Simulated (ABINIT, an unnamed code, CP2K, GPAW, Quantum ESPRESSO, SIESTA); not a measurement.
**GeO2 (P4_2/mnm, 6 atoms in the cell) computed with different codes at matched settings**

Self-consistent single point.

```
CELL_PARAMETERS angstrom
      4.33035     0.00000     0.00000
      0.00000     4.33035     0.00000
      0.00000     0.00000     2.82301
ATOMIC_POSITIONS crystal
  Ge 0.50000 0.50000 0.50000
  Ge 0.00000 0.00000 0.00000
  O  0.69423 0.69423 0.00000
  O  0.30577 0.30577 0.00000
  O  0.80577 0.19423 0.50000
  O  0.19423 0.80577 0.50000
```

All programs got the same cell, k-point mesh and kind of occupations (in the unnamed code's words: kpoints.mp_grid.grid = 4 4 6; scf.occupations.method = fermi_dirac; scf.occupations.width = 0.05 eV); potentials, basis and cutoffs are each program's usual ones.

| code | model | pressure (GPa) | largest force (eV/Å) | gap on the mesh (eV) | k-points | cutoff |
|---|---|---|---|---|---|---|
| CP2K | PBE, GPW, DZVP-MOLOPT-SR-GTH basis, GTH-PBE potentials (GTH_POTENTIALS) | 29.88 | 0.379 | 2.431 | 52 | grid 450 Ry |
| GPAW | PBE, GPAW PAW datasets PBE (gpaw-data 1.0.1) | – | 0.439 | 2.546 | 24 | 900 eV |
| Quantum ESPRESSO | PBE, PseudoDojo standard norm-conserving (PBE) pseudopotentials | 26.62 | 0.337 | 2.591 | 24 | 85 Ry |
| SIESTA | GGA PBE, numerical atomic orbitals DZP, PseudoDojo PBE standard norm-conserving potentials (rewritten from UPF to PSML) | 38.15 | 0.413 | 2.233 | 60 | grid 400 Ry |
| unnamed code | PBE, default PAW files | 26.52 | 0.353 | 2.580 | 24 | default |
| ABINIT | PBE, PAW (JTH v2.0 PBE PAW) | 27.99 | 0.381 | 2.566 | 24 | 24 Ha |

A dash marks a value that a program does not give, or that is left out as unsure.

Gaps are read on the mesh.

The spread over the programs that give each value: pressure within 11.63 GPa; largest force within 0.102 eV/Å; gap on the mesh within 0.358 eV.

The starting cell comes from a database of computed structures (which also holds hypothetical and non-ambient phases and stackings), without a prior relaxation at this level. Its lattice was rescaled by a random factor within 2.5 % of one. On the unnamed code's run: In the base run, with a pressure of about 27 GPa the cell is away from its equilibrium volume at this level.

Question: Why do the programs differ, and what cannot be compared?

Answer: Differences of this kind can come from the potentials, where these differ, and from what each basis and cutoff leave unconverged. The valence holds different numbers of electrons (CP2K 32, GPAW 32, Quantum ESPRESSO 52, SIESTA 52, the unnamed code 52, ABINIT 52). The zero of total energies and Fermi levels follows the potentials and each program's conventions, so they are not compared here. CP2K and SIESTA use small atom-centred bases, whose incompleteness enters pressures, forces and empty levels differently from a plane-wave cutoff. The unnamed code's pressure is given at a fixed set of plane waves, as the other plane-wave codes print theirs; with its correction for the finite basis it is 27.43 GPa (the shift of 0.90 GPa shows how far the cutoff is from converged). The pressure of GPAW is left out: its cutoff lies under the one at which its stress was checked. The programs reduce the same mesh by symmetry to different extents, which changes the work and not the result. In the pressure, CP2K (by 3.26), SIESTA (by 11.52) and ABINIT (by 1.36) lie more than 1 GPa from the median of the plane-wave programs. In the gap, CP2K (by 0.142) and SIESTA (by 0.340) lie more than 0.12 eV from the median of the plane-wave programs.

Left out of this page: FLEUR (with a known weakness of the program).

Keys are those of the unnamed code.
